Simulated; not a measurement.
Starting structure for a constructed model of the (0001) surface of hcp Os, a pseudomorphic layer of Mo in the host's stacking (bottom of the slab: a bare face, its two planes held).

```yaml
crystal:
  lattice:
    - [2.75423, 0.00000, 0.00000]
    - [-1.37712, 2.38523, 0.00000]
    - [0.00000, 0.00000, 30.00000]
  atoms:
    - { symbol: Os, position: [0.66667, 0.33333, 0.27454] }
    - { symbol: Os, position: [0.33333, 0.66667, 0.34699] }
    - { symbol: Os, position: [0.66667, 0.33333, 0.41943] }
    - { symbol: Os, position: [0.33333, 0.66667, 0.49187] }
    - { symbol: Os, position: [0.66667, 0.33333, 0.56431] }
    - { symbol: Os, position: [0.33333, 0.66667, 0.63675] }
    - { symbol: Mo, position: [0.66667, 0.33333, 0.72546] }
```

Method: PBE (plane waves to 420 eV, PAW).

Slab: 7 atoms, 13.5 Å thick at the start; k 16x16x1, smearing 0.1 eV, dipole-corrected; 2 atoms held, the rest relaxed; start symmetry kept, larger cells not searched; no spin, no spin-orbit, no U. Held atoms (counted from 1): 1, 2.

Which atoms move most when this structure relaxes, how far, and what energy is gained?

the energy falls by 0.55 eV. It is one candidate, not shown to be the stable structure of the face. Moves over a fifth of the largest (Å, atoms counted from 1):

```
atom    Δx    Δy     Δz
----  ----  ----  -----
Mo7   0.00  0.00  -0.46
```

Path of the relaxation:

```csv
step,E − E_final (eV),largest force component (eV/Å)
1,0.551,1.668
2,0.152,1.158
3,0.020,0.362
4,0.001,0.106
5,0.000,0.006
6,0.000,0.006
```
